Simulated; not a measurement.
Start of a relaxation of bcc V (0 0 1) on 3C silicon carbide (0 0 1) (film strained to the substrate, started from cuts of the bulks and a machine-learned relaxation; slabs C5Si6 and V8, which can lie off the formulas), prepared with a machine-learned potential:

```
CELL_PARAMETERS angstrom
      3.09713     0.00000     0.00295
      0.00000     3.09713    -0.05042
      0.04341     0.56511    23.30712
ATOMIC_POSITIONS crystal
  C  0.10176 0.52136 0.06855
  C  0.09275 0.49583 0.25588
  C  0.59490 0.00748 0.16151
  C  0.09838 0.49877 0.44353
  C  0.59520 0.99305 0.35033
  Si 0.09636 0.01612 0.11533
  Si 0.60506 0.53514 0.02044
  Si 0.09514 0.99267 0.30281
  Si 0.59339 0.50317 0.20899
  Si 0.10090 0.99825 0.49174
  Si 0.59831 0.49131 0.39645
  V  0.11039 0.01359 0.60185
  V  0.60281 0.49957 0.53811
  V  0.12442 0.05251 0.72544
  V  0.61963 0.53501 0.66315
  V  0.12290 0.06299 0.84958
  V  0.62571 0.56317 0.78726
  V  0.10714 0.04324 0.97428
  V  0.61484 0.55485 0.91054
```

Calculation: PBE (plane waves to 420 eV, PAW). Scalar-relativistic, without spin–orbit coupling; the runs are not spin-polarised. Its k-point mesh 10×10×1, Fermi–Dirac width 0.05 eV.

Held fixed: cell quantities a, b, gamma; free forces relaxed under 0.04 eV/Å.

Problem. What does it relax into, and how much energy is released?

Solution. The energy falls by 0.239 eV, and the end has space group P1.

```
CELL_PARAMETERS angstrom
      3.09713    -0.00008    -0.00131
      0.00000     3.09696    -0.05989
      0.01106     0.49773    23.54912
ATOMIC_POSITIONS crystal
  C  0.10496 0.52128 0.07051
  C  0.10475 0.51835 0.25609
  C  0.60483 0.01974 0.16306
  C  0.10477 0.51586 0.44167
  C  0.60471 0.01702 0.34912
  Si 0.10487 0.02060 0.11689
  Si 0.60501 0.52322 0.02210
  Si 0.10473 0.01767 0.30263
  Si 0.60478 0.51908 0.20955
  Si 0.10517 0.01526 0.49008
  Si 0.60477 0.51639 0.39529
  V  0.10580 0.01578 0.60130
  V  0.60541 0.51481 0.54561
  V  0.10614 0.02191 0.72593
  V  0.60613 0.51792 0.66380
  V  0.10615 0.02697 0.84838
  V  0.60620 0.52580 0.78625
  V  0.10513 0.02458 0.96658
  V  0.60569 0.52584 0.91088
```
